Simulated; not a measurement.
Base system: HgSe in the zinc blende structure (space group F-43m, No. 216).

```yaml
crystal:
  lattice:
    - [0.00000, 3.09174, 3.09174]
    - [3.09174, 0.00000, 3.09174]
    - [3.09174, 3.09174, 0.00000]
  atoms:
    - { symbol: Se, position: [0.25000, 0.25000, 0.25000] }
    - { symbol: Hg, position: [0.00000, 0.00000, 0.00000] }
```

Cartesian axes are those of the cell as printed.

Level of theory: r2SCAN, scalar-relativistic without spin-orbit coupling.

Before the change:

- Shortest interatomic distance = 2.678 Å

The change: biaxial strain +2.62 %, plane normal [001], relaxed out of plane (Cartesian); in-plane vectors clamped, the third vector and the atoms free.

**Question.** How does this affect the valley order, energy relative to the base and shortest interatomic distance?

**Answer.** The valley order (the lowest conduction-band minima on the path, energy above the VBM, named in the base's zone) amounts to Γ 0.04 eV; L along [1-1-1] 1.30 eV; the energy increases by 4.2 meV/atom; the shortest interatomic distance grows by 0.011 Å (2.678 Å → 2.689 Å).

With Hg present, leaving out spin-orbit coupling can change the band edges. No phonon test of stability was made. The final runs are not spin-polarised.
